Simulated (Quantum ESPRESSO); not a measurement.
A self-consistent single point of CdS (P6_3mc, 12 atoms in the cell) with Quantum ESPRESSO

Computed with PBE, GBRV 1.5 ultrasoft (PBE) pseudopotentials (plane waves; Quantum ESPRESSO 7.5).

The input file:

```fortran
&control
   calculation = 'scf'
   prefix = 'run'
   outdir = './work'
   pseudo_dir = './'
   verbosity = 'high'
   tprnfor = .true.
   tstress = .true.
/
&system
   ibrav = 0
   nat = 12
   ntyp = 2
   ecutwfc = 40
   ecutrho = 200
   occupations = 'smearing'
   smearing = 'gaussian'
   degauss = 0.0099958
/
&electrons
   conv_thr = 1e-10
/
ATOMIC_SPECIES
Cd   112.4140  cd_pbe_v1.uspp.F.UPF
S     32.0600  s_pbe_v1.4.uspp.F.UPF
ATOMIC_POSITIONS angstrom
Cd    0.00000000    0.00000000    0.00000000
Cd    0.00000000    0.00000000   10.10473800
Cd    2.05926723    1.18891849   16.83954588
Cd    0.00000000    2.37783698    6.73480788
Cd    2.05926723    1.18891849    3.36487775
Cd    0.00000000    2.37783698   13.46961575
S     0.00000000    0.00000000   17.67520771
S     0.00000000    0.00000000    7.57046971
S     2.05926723    1.18891849   14.30527759
S     0.00000000    2.37783698    4.20053959
S     2.05926723    1.18891849    0.83869325
S     0.00000000    2.37783698   10.94343125
K_POINTS automatic
4 4 1  0 0 0
CELL_PARAMETERS angstrom
   4.11853446     0.00000000     0.00000000
  -2.05926723     3.56675547     0.00000000
   0.00000000     0.00000000    20.20947600
```

Output, abridged:

```
     Message from routine setup:
     using ibrav=0 with symmetry is DISCOURAGED, use correct ibrav instead
     G-vector sticks info
     --------------------
     sticks:   dense  smooth     PW     G-vecs:    dense   smooth      PW
     Sum         847     673    199                95841    68673   10673

     bravais-lattice index     =            0
     lattice parameter (alat)  =       7.7829  a.u.
     unit-cell volume          =    2003.4001 (a.u.)^3
     number of atoms/cell      =           12
     number of atomic types    =            2
     number of electrons       =       108.00
     number of Kohn-Sham states=           65
     kinetic-energy cutoff     =      40.0000  Ry
     charge density cutoff     =     200.0000  Ry
     scf convergence threshold =      1.0E-10
     mixing beta               =       0.7000
     number of iterations used =            8  plain     mixing
     Exchange-correlation=  SLA  PW   PBX  PBC
                           (   1   4   3   4   0   0   0)

     crystal axes: (cart. coord. in units of alat)
               a(1) = (   1.000000   0.000000   0.000000 )
               a(2) = (  -0.500000   0.866025   0.000000 )
               a(3) = (   0.000000   0.000000   4.906958 )

     reciprocal axes: (cart. coord. in units 2 pi/alat)
               b(1) = (  1.000000  0.577350 -0.000000 )
               b(2) = (  0.000000  1.154701  0.000000 )
               b(3) = (  0.000000 -0.000000  0.203792 )

     ./cd_pbe_v1.uspp.F.UPF
     Pseudo is Ultrasoft + core correction, Zval = 12.0
     Using radial grid of  889 points,  6 beta functions with:
     Q(r) pseudized with  6 coefficients,  rinner =    1.000   1.000   1.000
                                                       1.000   1.000

     ./s_pbe_v1.4.uspp.F.UPF
     Pseudo is Ultrasoft + core correction, Zval =  6.0
     Using radial grid of  907 points,  6 beta functions with:
   [... lines left out ...]
         6        Cd     tau(   6) = (  0.3333333  0.6666667  0.6665000  )
         7        S      tau(   7) = (  0.0000000  0.0000000  0.8746000  )
         8        S      tau(   8) = (  0.0000000  0.0000000  0.3746000  )
         9        S      tau(   9) = (  0.6666667  0.3333333  0.7078500  )
        10        S      tau(  10) = (  0.3333333  0.6666667  0.2078500  )
        11        S      tau(  11) = (  0.6666667  0.3333333  0.0415000  )
        12        S      tau(  12) = (  0.3333333  0.6666667  0.5415000  )

     number of k points=     4  Gaussian smearing, width (Ry)=  0.0100
                       cart. coord. in units 2pi/alat
        k(    1) = (   0.0000000   0.0000000   0.0000000), wk =   0.1250000
        k(    2) = (   0.0000000   0.2886751   0.0000000), wk =   0.7500000
        k(    3) = (   0.0000000  -0.5773503   0.0000000), wk =   0.3750000
        k(    4) = (   0.2500000   0.4330127   0.0000000), wk =   0.7500000

     Dense  grid:    95841 G-vectors     FFT dimensions: (  36,  36, 180)

     Smooth grid:    68673 G-vectors     FFT dimensions: (  32,  32, 160)

     Initial potential from superposition of free atoms

     starting charge     104.9995, renormalised to     108.0000

     negative rho (up, down):  1.327E-01 0.000E+00
     Self-consistent Calculation

     iteration #  1     ecut=    40.00 Ry     beta= 0.70
     Davidson diagonalization with overlap

---- Real-time Memory Report at c_bands before calling an iterative solver
           351 MiB given to the printing process from OS
           136 MiB allocation reported by mallinfo(arena+hblkhd)
------------------
     ethr =  1.00E-02,  avg # of iterations =  3.0

     Threshold (ethr) on eigenvalues was too large:
     Diagonalizing with lowered threshold

     Davidson diagonalization with overlap

---- Real-time Memory Report at c_bands before calling an iterative solver
           432 MiB given to the printing process from OS
           152 MiB allocation reported by mallinfo(arena+hblkhd)
------------------
     ethr =  6.00E-04,  avg # of iterations =  2.0

     negative rho (up, down):  1.278E-01 0.000E+00

     total energy              =    -833.17993756 Ry
     estimated scf accuracy    <       0.66990314 Ry

     iteration #  2     ecut=    40.00 Ry     beta= 0.70
     Davidson diagonalization with overlap

   [... lines left out ...]
     estimated scf accuracy    <       0.00367025 Ry

   [... 7 blocks of this kind left out ...]

     iteration # 11     ecut=    40.00 Ry     beta= 0.70
     Davidson diagonalization with overlap

---- Real-time Memory Report at c_bands before calling an iterative solver
           456 MiB given to the printing process from OS
           177 MiB allocation reported by mallinfo(arena+hblkhd)
------------------
     ethr =  4.35E-12,  avg # of iterations =  6.8

     negative rho (up, down):  1.327E-01 0.000E+00

     total energy              =    -833.48003680 Ry
     estimated scf accuracy    <          1.5E-09 Ry

     iteration # 12     ecut=    40.00 Ry     beta= 0.70
     Davidson diagonalization with overlap

---- Real-time Memory Report at c_bands before calling an iterative solver
           456 MiB given to the printing process from OS
           177 MiB allocation reported by mallinfo(arena+hblkhd)
------------------
     ethr =  1.39E-12,  avg # of iterations =  2.0

     negative rho (up, down):  1.327E-01 0.000E+00
     End of self-consistent calculation

          k = 0.0000 0.0000 0.0000 (  8579 PWs)   bands (ev):

    -6.7359  -6.6354  -6.6178  -6.4142  -6.4011  -6.2994  -2.0555  -2.0555
    -2.0527  -2.0349  -2.0349  -2.0137  -2.0137  -1.9780  -1.9780  -1.9650
    -1.9609  -1.9609  -1.9497  -1.9465  -1.9465  -1.5925  -1.5925  -1.5897
    -1.5892  -1.5892  -1.5876  -1.5691  -1.5691  -1.5626  -1.5626  -1.5403
    -1.5403  -1.5295  -1.5295  -1.1902   1.2371   2.2429   2.2537   4.1317
     4.1611   4.9171   4.9171   5.0872   5.0872   5.1027   5.1027   5.4707
     5.4707   5.4783   5.4783   5.6551   5.6804   5.6804   6.8153   7.9567
     8.0486   8.5445   8.5970   8.6737  11.7607  11.8372  12.1506  12.1930
    12.3229

     occupation numbers
     1.0000   1.0000   1.0000   1.0000   1.0000   1.0000   1.0000   1.0000
     1.0000   1.0000   1.0000   1.0000   1.0000   1.0000   1.0000   1.0000
     1.0000   1.0000   1.0000   1.0000   1.0000   1.0000   1.0000   1.0000
     1.0000   1.0000   1.0000   1.0000   1.0000   1.0000   1.0000   1.0000
     1.0000   1.0000   1.0000   1.0000   1.0000   1.0000   1.0000   1.0000
     1.0000   1.0000   1.0000   1.0000   1.0000   1.0000   1.0000   1.0000
     1.0000   1.0000   1.0000   1.0000   1.0000   1.0000   0.0000   0.0000
     0.0000   0.0000   0.0000   0.0000   0.0000   0.0000   0.0000   0.0000
     0.0000

          k = 0.0000 0.2887 0.0000 (  8548 PWs)   bands (ev):

    -6.5356  -6.4622  -6.4447  -6.2999  -6.2865  -6.2161  -1.9891  -1.9827
    -1.9514  -1.9481  -1.9471  -1.9310  -1.9057  -1.8922  -1.8869  -1.8725
    -1.8675  -1.8550  -1.8297  -1.8139  -1.7961  -1.6787  -1.6585  -1.6097
    -1.5948  -1.5943  -1.5787  -1.5700  -1.5672  -1.5512  -1.5408  -1.5257
    -1.5106  -1.3511  -1.3354  -1.0530   1.5969   2.1929   2.2091   3.0067
     3.0594   3.3516   3.5974   3.8193   3.8771   4.2967   4.5184   4.5336
     4.6662   4.7940   5.0138   5.0224   5.2548   5.2875   8.4956   8.9745
     9.1424   9.7283   9.8158   9.9942  10.6377  10.7783  11.2738  11.4453
    11.7731

     occupation numbers
     1.0000   1.0000   1.0000   1.0000   1.0000   1.0000   1.0000   1.0000
   [... lines left out ...]
     the Fermi energy is     6.2549 ev
!    total energy              =    -833.48003680 Ry
   [... lines left out ...]

     Forces acting on atoms (cartesian axes, Ry/au):

     atom    1 type  1   force =     0.00000000   -0.00000000   -0.00249223
     atom    2 type  1   force =     0.00000000    0.00000000   -0.00249223
     atom    3 type  1   force =     0.00000000   -0.00000000   -0.00223869
     atom    4 type  1   force =     0.00000000    0.00000000   -0.00223869
     atom    5 type  1   force =    -0.00000000    0.00000000   -0.00074789
     atom    6 type  1   force =     0.00000000   -0.00000000   -0.00074789
     atom    7 type  2   force =     0.00000000    0.00000000    0.00223743
     atom    8 type  2   force =     0.00000000   -0.00000000    0.00223743
     atom    9 type  2   force =     0.00000000    0.00000000    0.00278304
     atom   10 type  2   force =     0.00000000   -0.00000000    0.00278304
     atom   11 type  2   force =     0.00000000    0.00000000    0.00045835
     atom   12 type  2   force =    -0.00000000    0.00000000    0.00045835

     Total force =     0.007035     Total SCF correction =     0.000004

     negative rho (up, down):  1.327E-01 0.000E+00
          total   stress  (Ry/bohr**3)                   (kbar)     P=       32.44
   0.00023446   0.00000000   0.00000000           34.49        0.00        0.00
   0.00000000   0.00023446  -0.00000000            0.00       34.49       -0.00
   0.00000000  -0.00000000   0.00019262            0.00       -0.00       28.33

   JOB DONE.
```

The run converged in 12 iterations.

The starting cell was generated: these elements placed on a structure prototype, without a prior relaxation; it need not be a known phase or ordering of this composition. Its lattice was rescaled by a random factor within 2.5 % of one. With a pressure of about 3 GPa the cell is away from its equilibrium volume at this level.

Cost on one core of a shared machine: roughly 70 s.
